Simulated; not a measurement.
## By hand: energy of the reaction between neutral defects in AlN (wurtzite, P6₃mc)

This concerns the energy of the reaction between neutral defects in AlN (wurtzite, P6₃mc). Reaction: cell B + 1/2 N2 (gas) → cell A. Negative: the products are lower in energy.

A: a supercell of 72 sites of AlN (wurtzite, P6₃mc) with C off the lattice sites (1 N at 1.33 Å); spin state with PBE: run without spin.

B: a supercell of 72 sites of AlN (wurtzite, P6₃mc) with C on a N site (4 Al at 1.94–2.01 Å); an odd number of electrons; spin state with PBE: net moment 1.0 μB a cell.

Method: PAW, neutral cells at 0 K with nuclei at rest, on structures from PBE. The program runs with its default PAW set. Larger cells are relaxed from a start prepared with the learned potential CHGNet, on a coarser mesh till forces fall under 0.03 eV/Å, which some starts already meet. A dispersion term (D3(BJ), or D4 for r2SCAN) was computed beside these levels and is taken off wherever the name lacks it. No search over spin orders was made beyond those shown. Cell A has symmetry Cm within 0.02 Å and got no random move, so less symmetric positions, which may lie lower, weren't tried.

Total energies of the cells in eV, at zero smearing width. They compare only within one column; the weights balance every element.

```tsv
cell	atoms	weight	PBE
A: AlN:C_i	73	+1	-33517.43140
B: AlN:C_N	72	−1	-33135.23985
N2 (gas)	2	−1/2	-768.02626
```

PBE: (-33517.43140) − (-33135.23985) − 1/2 × (-768.02626) = 1.822 eV.

What follows from the PBE value: Per mole of the reaction as written, 1.822 eV × 96.485 = 175.8 kJ.
